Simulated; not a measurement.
Unnamed-code run on a (001) slab of InSe (cut from a parent of space group no. 194; 8 atoms in the cell): self-consistent single point.

Method: PBE (plane waves, PAW; the unnamed code).

```
CELL_PARAMETERS angstrom
      4.06194     0.00000     0.00000
     -2.03097     3.51774     0.00000
      0.00000     0.00000    28.10639
ATOMIC_POSITIONS crystal
  In 0.33333 0.66667 0.39425
  In 0.66667 0.33333 0.60576
  In 0.66667 0.33333 0.70584
  In 0.33333 0.66667 0.29416
  Se 0.33333 0.66667 0.56065
  Se 0.66667 0.33333 0.43935
  Se 0.66667 0.33333 0.24905
  Se 0.33333 0.66667 0.75095
```

Reference input (self-consistent single point, DFT, PBE, plane waves, default PAW files): basis.ecutwfc = 420 eV; kpoints.mp_grid.grid = 6 6 1; hamiltonian.xc = pbe; hamiltonian.pseudopotentials = {kind: paw} (the program's default PAW files); scf.occupations.method = fermi_dirac; scf.occupations.width = 0.01 eV. This run's input differs from it in these lines:

Unnamed-code input:
```diff
@@ -16,3 +16,3 @@
 basis:
-  ecutwfc: 420.0 eV
+  ecutwfc: 250.0 eV
 kpoints:
```

The program printed (abridged):

```
SCF iter   1: F=—  HF=-44266.695313 eV  |F-HF|=—  |Δ(HF+E_count)|=         —  Δρ=1.11e-2  dr2=2.26e-1  ethr=1.77e-3  ⟨swp⟩=7.6  Hψ=1905  notcnv=0
all-band conjugate gradients solve this SCF's bands
preconditioner: auto → Resta (q_TF=auto, 2.218 Å⁻¹)
SCF iter   2: F=—  HF=-44266.419448 eV  |F-HF|=—  |Δ(HF+E_count)|=   2.76e-1  Δρ=4.16e-3  dr2=8.80e-2  ethr=1.95e-4  ⟨swp⟩=2.0  Hψ=1003  notcnv=0  defer=54
   [... lines left out ...]
SCF iter   5: F=—  HF=-44266.401421 eV  |F-HF|=—  |Δ(HF+E_count)|=   2.64e-4  Δρ=3.11e-4  dr2=8.82e-4  ethr=4.70e-6  ⟨swp⟩=2.0  Hψ=602  notcnv=0  defer=54
SCF iter   6: F=—  HF=-44266.401291 eV  |F-HF|=—  |Δ(HF+E_count)|=   1.30e-4  Δρ=8.61e-5  dr2=2.22e-5  ethr=7.61e-7  ⟨swp⟩=2.0  Hψ=515  notcnv=0  defer=54
SCF iter   7: F=—  HF=-44266.401017 eV  |F-HF|=—  |Δ(HF+E_count)|=   2.75e-4  Δρ=1.45e-5  dr2=1.62e-6  ethr=1.92e-8  ⟨swp⟩=2.0  Hψ=700  notcnv=0  defer=54
SCF iter   8: F=-44266.401018 eV  HF=-44266.401018 eV  |F-HF|=1.30e-7  |Δ(HF+E_count)|=   7.96e-7  Δρ=3.95e-6  dr2=8.00e-8  ethr=8.62e-11  ⟨swp⟩=11.4  Hψ=2365  notcnv=0
SCF 1 converged in 8 iterations: F = -44266.401018 eV  dr2 = 8.00e-8
Free energy (F): -44266.401018 eV
Internal energy: -44266.401018 eV  (E = F + TS)
E sigma→0 (E₀):  -44266.401018 eV
Fermi energy:    2.083494 eV
--- Forces (eV/Å), atoms counted from 1 ---
  atom   1  In     0.00000000    -0.00000000     0.01952095
  atom   2  In    -0.00000000     0.00000000    -0.01952095
  atom   3  In    -0.00000000     0.00000000     0.02577561
  atom   4  In     0.00000000    -0.00000000    -0.02577561
  atom   5  Se     0.00000000    -0.00000000    -0.10578771
  atom   6  Se    -0.00000000     0.00000000     0.10578771
  atom   7  Se    -0.00000000     0.00000000    -0.12604671
  atom   8  Se     0.00000000     0.00000000     0.12604671
--- Stress (GPa, compression-positive) ---
        0.575672       0.000000      -0.000000
        0.000000       0.575672       0.000000
       -0.000000       0.000000       0.692643
  P = ⅓ Tr σ = 0.6147 GPa (6.147 kbar)
  The stress holds the Pulay correction. Without it, at fixed plane waves, as pw.x and ABINIT print it: P = -16.2164 GPa
```

The run converged in 8 iterations. Against the reference run the free energy goes up by 683 meV/atom, the largest force goes from 0.119 to 0.126 eV/Å and the gap on the mesh goes from 1.083 to 1.062 eV.

The starting cell comes from a database of computed structures (which also holds hypothetical and non-ambient phases and stackings), without a prior relaxation at this level. The slab is cut from that crystal, and its faces are unrelaxed. Its lattice was rescaled by up to half a per cent. Spin polarisation is off, though cut faces can carry moments; a gap of a slab can lie between surface states. The cutoff lies below the one recommended for these files.
